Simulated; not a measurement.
Seebeck coefficient (μV/K, mean over directions) of n-type CdSe (F-43m) against carrier density, the program with PBEsol, rigid bands. Computed gap 0.48 eV; densities at which minority carriers matter at this gap, or further valleys turn the trend, are left out. Conductivity mass 0.061 mₑ (harmonic mean over directions), N_c = 3.3e17 cm⁻³ at 300 K.

| electron density | 300 K | 500 K |
|---|---|---|
| 1e18 cm⁻³ | -142 | … |
| 3e18 cm⁻³ | -84 | -133 |
| 1e19 cm⁻³ | … | -78 |
| 3e19 cm⁻³ | -29 | -48 |
| 1e20 cm⁻³ | -18 | -30 |
| 3e20 cm⁻³ | … | -21 |

What belongs in the gaps?


- 1e18 cm⁻³, 500 K: -206
- 1e19 cm⁻³, 300 K: -47
- 3e20 cm⁻³, 300 K: -12

Rigid bands with a gap fixed in temperature, one relaxation time for all states, no polarons or phonon drag, and whether or not such doping can be reached. Spin-orbit coupling is left out.
